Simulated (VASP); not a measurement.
## CaF2: energy against volume

CaF2 (fluorite, Fm-3m, 13.516 Å³/atom and stress up to 0.27 GPa in the relaxed cell, cube axes along x, y and z) under an equal strain ε along all three axes. r2SCAN in VASP (plane waves, PAW), 600 eV, 10×10×10 Γ-centred mesh, Gaussian smearing 0.05 eV; ions are relaxed, or left where forces stay under 0.02 eV/Å, within the symmetry of each cell.

Here V stands for volume and E for E less E0.

```csv
volume (Å³/atom),E less E0 (meV/atom),pressure (GPa)
12.3361,?,?
12.7215,15.80,5.99
12.9173,8.87,4.26
13.1150,4.00,2.64
13.3147,1.14,1.13
13.5164,0.00,-0.27
13.7202,0.53,-1.56
13.9260,2.71,-2.77
14.1338,6.42,-3.86
14.3437,11.60,-4.90
```

The 9 complete rows are fitted with the third-order Birch-Murnaghan form, a cubic in V^(-2/3), E against V. With u = V^(-2/3) - 0.176, the rows have u = 0.007502, 0.005643, 0.003813, 0.002011, 0.000235, -0.001514, -0.003238, -0.004935, -0.006608. Least squares gives E = -0.054 + 20.27·u + 273826·u² + 642501·u³. Residuals (row less fit): 0.020, -0.025, -0.040, 0.041, 0.034, -0.011, -0.020, -0.018, 0.017; standard error 0.036 (degrees of freedom: 5). Its minimum lies at u = -0.000037, so V0 = (0.175963)^(-3/2) = 13.55. There d²E/du² = 547500 and d³E/du³ = 3855000, so B0 = (4/9) × 13.55^(-7/3) × 547500 × 0.160218 = 89.1 GPa (the last factor turns the table's units into GPa), and B0' = 4 + (2/3) × 0.175963 × (3855000)/547500 = 4.8. B0' rests on the cubic coefficient alone and has a standard error of 0.2 from these residuals.

Problem. What does the fit predict for E at V = 12.3361, and how far is the calculated value from it?

Solution. u = 0.011304, so E = -0.054 + 20.27 × 0.011304 + 273826 × 0.011304² + 642501 × 0.011304³ = 36.093 meV/atom. The calculation gives 36.03 meV/atom, 0.063 meV/atom below the prediction (0.2 % of the range of E in the table). The row lies outside the fitted rows, so this is an extrapolation. From the scatter of the fitted rows alone, a prediction at this place has a standard error of 0.174 meV/atom, so the miss is 0.4 times that.

Other structures, which can take over under pressure, weren't tried. The same form fitted to the pressure column gives B0' = 4.7; series where the two differ by over 0.4 aren't shown. Rows are the converged runs of the series near zero and its far end, less any whose ions stayed unrelaxed beside relaxed ones; series whose fitted rows scatter by over a few per cent of the range, as at a crossing or softening among them, aren't shown in this form.
